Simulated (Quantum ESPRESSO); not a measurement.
A self-consistent single point of BaF₂ (Fm-3m, 3 atoms in the cell) with Quantum ESPRESSO

Level of theory: PBE, PSlibrary PAW (PBE) pseudopotentials (plane waves; Quantum ESPRESSO 7.5).

Input:

```fortran
&CONTROL
 calculation = 'scf'
 prefix = 'run'
 outdir = './tmp'
 pseudo_dir = './'
 verbosity = 'high'
 tprnfor = .true.
 tstress = .true.
/
&SYSTEM
 ibrav = 0
 nat = 3
 ntyp = 2
 ecutwfc = 55
 ecutrho = 330
 occupations = 'smearing'
 smearing = 'fd'
 degauss = 0.0036749
/
&ELECTRONS
 conv_thr = 1e-10
 mixing_beta = 0.7
/
ATOMIC_SPECIES
Ba   137.3270  Ba.pbe-spn-kjpaw_psl.1.0.0.UPF
F     18.9984  F.pbe-n-kjpaw_psl.1.0.0.UPF
ATOMIC_POSITIONS {crystal}
Ba    0.0000000000    0.0000000000    0.0000000000
F     0.2500000000    0.2500000000    0.2500000000
F     0.7500000000    0.7500000000    0.7500000000
K_POINTS {automatic}
8 8 8  0 0 0
CELL_PARAMETERS {angstrom}
   0.0000000000     3.0366000000     3.0366000000
   3.0366000000     0.0000000000     3.0366000000
   3.0366000000     3.0366000000     0.0000000000
```

Output, abridged:

```
     file Ba.pbe-spn-kjpaw_psl.1.0.0.UPF: wavefunction(s)  5S 6S renormalized
     file F.pbe-n-kjpaw_psl.1.0.0.UPF: wavefunction(s)  2S 2P renormalized
     Message from routine setup:
     using ibrav=0 with symmetry is DISCOURAGED, use correct ibrav instead
     G-vector sticks info
     --------------------
     sticks:   dense  smooth     PW     G-vecs:    dense   smooth      PW
     Sum        1507    1003    301                38421    20827    3479

     bravais-lattice index     =            0
     lattice parameter (alat)  =       8.1152  a.u.
     unit-cell volume          =     377.9108 (a.u.)^3
     number of atoms/cell      =            3
     number of atomic types    =            2
     number of electrons       =        24.00
     number of Kohn-Sham states=           16
     kinetic-energy cutoff     =      55.0000  Ry
     charge density cutoff     =     330.0000  Ry
     scf convergence threshold =      1.0E-10
     mixing beta               =       0.7000
     number of iterations used =            8  plain     mixing
     Exchange-correlation= SLA  PW   PBX  PBC
                           (   1   4   3   4   0   0   0)

     crystal axes: (cart. coord. in units of alat)
               a(1) = (   0.000000   0.707107   0.707107 )
               a(2) = (   0.707107   0.000000   0.707107 )
               a(3) = (   0.707107   0.707107   0.000000 )

     reciprocal axes: (cart. coord. in units 2 pi/alat)
               b(1) = ( -0.707107  0.707107  0.707107 )
               b(2) = (  0.707107 -0.707107  0.707107 )
               b(3) = (  0.707107  0.707107 -0.707107 )

     ./Ba.pbe-spn-kjpaw_psl.1.0.0.UPF
     Pseudo is Projector augmented-wave + core cor, Zval = 10.0
     Shape of augmentation charge: PSQ
     Using radial grid of 1251 points,  7 beta functions with:
     Q(r) pseudized with 0 coefficients

     ./F.pbe-n-kjpaw_psl.1.0.0.UPF
     Pseudo is Projector augmented-wave + core cor, Zval =  7.0
     Shape of augmentation charge: PSQ
     Using radial grid of 1105 points,  4 beta functions with:
     Q(r) pseudized with 0 coefficients

     atomic species   valence    mass     pseudopotential
     Ba               10.00   137.32700     Ba( 1.00)
     F                 7.00    18.99840     F ( 1.00)

     48 Sym. Ops., with inversion, found

   Cartesian axes

     site n.     atom                  positions (alat units)
         1        Ba     tau(   1) = (   0.0000000   0.0000000   0.0000000  )
         2        F      tau(   2) = (   0.3535534   0.3535534   0.3535534  )
         3        F      tau(   3) = (   1.0606602   1.0606602   1.0606602  )

   Crystallographic axes

     site n.     atom                  positions (cryst. coord.)
         1        Ba     tau(   1) = (  0.0000000  0.0000000  0.0000000  )
         2        F      tau(   2) = (  0.2500000  0.2500000  0.2500000  )
         3        F      tau(   3) = (  0.7500000  0.7500000  0.7500000  )

     number of k points=    29  Fermi-Dirac smearing, width (Ry)=  0.0037
                       cart. coord. in units 2pi/alat
        k(    1) = (   0.0000000   0.0000000   0.0000000), wk =   0.0039062
        k(    2) = (   0.0883883   0.0883883  -0.0883883), wk =   0.0312500
        k(    3) = (   0.1767767   0.1767767  -0.1767767), wk =   0.0312500
   [... 26 lines left out ...]

     Dense  grid:    38421 G-vectors     FFT dimensions: (  48,  48,  48)

     Smooth grid:    20827 G-vectors     FFT dimensions: (  40,  40,  40)

     Initial potential from superposition of free atoms

     starting charge      23.9834, renormalised to      24.0000

     Self-consistent Calculation

     iteration #  1     ecut=    55.00 Ry     beta= 0.70
     Davidson diagonalization with overlap

---- Real-time Memory Report at c_bands before calling an iterative solver
           187 MiB given to the printing process from OS
            51 MiB allocation reported by mallinfo(arena+hblkhd)
------------------
     ethr =  1.00E-02,  avg # of iterations =  5.7

     total energy              =    -555.25563881 Ry
     estimated scf accuracy    <       0.41959249 Ry

     iteration #  2     ecut=    55.00 Ry     beta= 0.70
     Davidson diagonalization with overlap

---- Real-time Memory Report at c_bands before calling an iterative solver
           226 MiB given to the printing process from OS
            86 MiB allocation reported by mallinfo(arena+hblkhd)
------------------
     ethr =  1.75E-03,  avg # of iterations =  2.9

     total energy              =    -555.33688141 Ry
     estimated scf accuracy    <       0.52189297 Ry

     iteration #  3     ecut=    55.00 Ry     beta= 0.70
     Davidson diagonalization with overlap

---- Real-time Memory Report at c_bands before calling an iterative solver
           229 MiB given to the printing process from OS
            87 MiB allocation reported by mallinfo(arena+hblkhd)
------------------
     ethr =  1.75E-03,  avg # of iterations =  2.0

     total energy              =    -555.44454961 Ry
     estimated scf accuracy    <       0.00353645 Ry

   [... 9 blocks of this kind left out ...]

     iteration # 13     ecut=    55.00 Ry     beta= 0.70
     Davidson diagonalization with overlap

---- Real-time Memory Report at c_bands before calling an iterative solver
           236 MiB given to the printing process from OS
            91 MiB allocation reported by mallinfo(arena+hblkhd)
------------------
     ethr =  5.74E-13,  avg # of iterations =  3.9

     total energy              =    -555.44570557 Ry
     estimated scf accuracy    <          1.0E-10 Ry

     iteration # 14     ecut=    55.00 Ry     beta= 0.70
     Davidson diagonalization with overlap

---- Real-time Memory Report at c_bands before calling an iterative solver
           236 MiB given to the printing process from OS
            91 MiB allocation reported by mallinfo(arena+hblkhd)
------------------
     ethr =  4.17E-13,  avg # of iterations =  1.0

     End of self-consistent calculation

          k = 0.0000 0.0000 0.0000 (  2637 PWs)   bands (ev):

   -19.1563 -15.2645 -15.0980  -3.8730  -3.8730  -3.8730   2.0883   2.0883
     2.0883   3.6542   3.6542   3.6542  10.8373  13.2227  13.2227  15.6983

     occupation numbers
     1.0000   1.0000   1.0000   1.0000   1.0000   1.0000   1.0000   1.0000
     1.0000   1.0000   1.0000   1.0000   0.0000   0.0000   0.0000   0.0000

          k = 0.0884 0.0884-0.0884 (  2640 PWs)   bands (ev):

   -19.1150 -15.2820 -15.1513  -3.9098  -3.9049  -3.9049   2.1630   2.1630
     2.2792   3.5390   3.6348   3.6348  11.2056  13.2139  13.2139  15.4950

     occupation numbers
     1.0000   1.0000   1.0000   1.0000   1.0000   1.0000   1.0000   1.0000
     1.0000   1.0000   1.0000   1.0000   0.0000   0.0000   0.0000   0.0000

   [... 27 blocks of this kind left out ...]

     the Fermi energy is     7.6599 ev

!    total energy              =    -555.44570557 Ry
     estimated scf accuracy    <          3.0E-11 Ry
     smearing contrib. (-TS)   =       0.00000000 Ry
     internal energy E=F+TS    =    -555.44570557 Ry

     The total energy is F=E-TS. E is the sum of the following terms:
     one-electron contribution =     -52.71389149 Ry
     hartree contribution      =      42.29317211 Ry
     xc contribution           =     -39.73813499 Ry
     ewald contribution        =    -107.97008172 Ry
     one-center paw contrib.   =    -397.31676948 Ry
      -> PAW hartree energy AE =     113.35071748 Ry
      -> PAW hartree energy PS =    -113.18987161 Ry
      -> PAW xc energy AE      =    -435.53179276 Ry
      -> PAW xc energy PS      =      38.05417741 Ry
      -> total E_H with PAW    =      42.45401798 Ry
      -> total E_XC with PAW   =    -437.21575034 Ry

     convergence has been achieved in  14 iterations

     Forces acting on atoms (cartesian axes, Ry/au):

     atom    1 type  1   force =     0.00000000    0.00000000    0.00000000
   [... zero for the other atoms too ...]

     Total force =     0.000000     Total SCF correction =     0.000000

          total   stress  (Ry/bohr**3)                   (kbar)     P=       58.81
   0.00039975  -0.00000000   0.00000000           58.81       -0.00        0.00
  -0.00000000   0.00039975   0.00000000           -0.00       58.81        0.00
   0.00000000   0.00000000   0.00039975            0.00        0.00       58.81

   JOB DONE.
```

The run converged in 14 iterations.

The starting cell comes from a database of computed structures (which also holds hypothetical and non-ambient phases and stackings), without a prior relaxation at this level. Its lattice was rescaled by a random factor within 2.5 % of one. With a pressure of about 6 GPa the cell is away from its equilibrium volume at this level.

Cost on one core of a shared machine: roughly 40 s.
